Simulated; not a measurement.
A 16-atom cell of (Nb,W) started in the body-centred cubic structure, site fractions Nb 0.875, W 0.125, short-range order 0.00 among the nearest mixed sites of the first mixed sublattice (0 is random, a negative value favours unlike neighbours), space group C2/m at the end, an ordered arrangement that its symmetry holds. The mixed sublattice has 16 sites.

The mixing enthalpy is taken against the end members in the body-centred cubic type, relaxed in the same cell and mesh.

Calculation: PBE (plane waves to 420 eV, PAW). Scalar-relativistic, without spin–orbit coupling; the runs are not spin-polarised. Its k-point mesh 5×6×5, Fermi–Dirac width 0.05 eV.

```tsv
cell	energy at zero smearing (eV)
Nb	-72836.540
W	-166157.193
Nb7W	-84501.772
```

Work out the mixing enthalpy per mixed site and the interaction parameter Ω of a regular solution.

With x = 2/16 of the second end member, ΔH = [-84501.772 − 14/16 × (-72836.540) − 2/16 × (-166157.193)] / 16 = -9.4 meV against the separate end members. Ω = ΔH / x(1 − x) = -86 meV.
